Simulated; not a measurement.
## Nb₂O₅ (C2/c, No. 15, 14 atoms in the cell; start mp-604)

Method: PBEsol+SOC (plane waves, PAW).

Settings: plane-wave cutoff 520 eV, 6×6×6 k mesh, Fermi–Dirac smearing 0.01 eV, PAW data made under PBE.

Cell (relaxed with PBEsol):

```xyz
14
Lattice="6.3938 -2.4430 0.0090 6.3938 2.4430 0.0090 -1.3869 0.0000 5.3753" Properties=species:S:1:pos:R:3 pbc="T T T"
Nb     4.2550    -1.2635     1.3268
Nb     7.1457     1.2635     4.0665
Nb     7.8392    -1.2635     1.3789
Nb     3.5616     1.2635     4.0144
O      2.4522    -0.3439     0.6918
O      8.9485     0.3439     4.7015
O      9.6420    -0.3439     2.0139
O      1.7587     0.3439     3.3794
O      5.3536     1.9263     4.0405
O      6.0471    -1.9263     1.3528
O      6.4551    -0.2547     5.2588
O      4.9457     0.2547     0.1345
O      4.2522    -0.2547     2.8221
O      7.1485     0.2547     2.5712
```

```json
{
 "band_gap": "2.62 eV (indirect)",
 "smallest_direct_gap_on_the_k_points_sampled": "2.76 eV",
 "direct gap at Γ": "3.18 eV"
}
```

The computed numbers hold no vibrational or temperature effects.

Computing time: very roughly 7 core-minutes.

A start named mp-… is a Materials Project structure, which need not be a measured phase.

The program is a first-principles code.
